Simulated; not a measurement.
**Ba: alloy series**

Consider Ba in the bcc (W type) structure (space group Im-3m, No. 229).

```
CELL_PARAMETERS angstrom
     -2.51000     2.51000     2.51000
      2.51000    -2.51000     2.51000
      2.51000     2.51000    -2.51000
ATOMIC_POSITIONS crystal
  Ba 0.00000 0.00000 0.00000
```

The other end (x = 1) is Be in the bcc (W type) structure (space group Im-3m, No. 229; a model cell, its experimental status unchecked): 7.81 Å³/atom, gap zero; this end may not be an ambient phase.

Be replaces a fraction x of Ba; each row is one arrangement (x, atoms in the cell, starting space group or random), fully relaxed.

Computed with PBE (plane waves to 420 eV, PAW, spin-orbit coupling left out).

```csv
Be fraction x,volume per atom (Å³/atom)
0,63.253
"0.25 (Immm, 4 atoms)",45.723
"0.5 (Imma, 4 atoms)",28.180
"0.5 (Fd-3m, 4 atoms)",25.854
"0.667 (P-3m1, 3 atoms)",?
1,7.814
```

**Question.** Fit V(x) = (1 − x) V(0) + x V(1) − b x(1 − x) with the ends held (b = 0 is Vegard's rule) to the rows shown and predict the withheld row.

**Answer.** Least squares on the printed values gives b = 30.88 Å³/atom, against 26.275 Å³/atom from the straight line alone (largest residual 2.121 Å³/atom); this predicts 19.415 Å³/atom, and the run gives 23.187 Å³/atom, 3.772 higher.

These are small ordered cells, not random alloys; other orderings at the same x differ. No phonon test of stability was made. Under x(Be) = 0.25, 4 atoms, Immm, x(Be) = 0.5, 4 atoms, Imma and x(Be) = 0.667, 3 atoms, P-3m1 the cell changed shape so far that it is another structure. This is not the structure that Be has at room temperature and ambient pressure.

The program is an electronic-structure code.
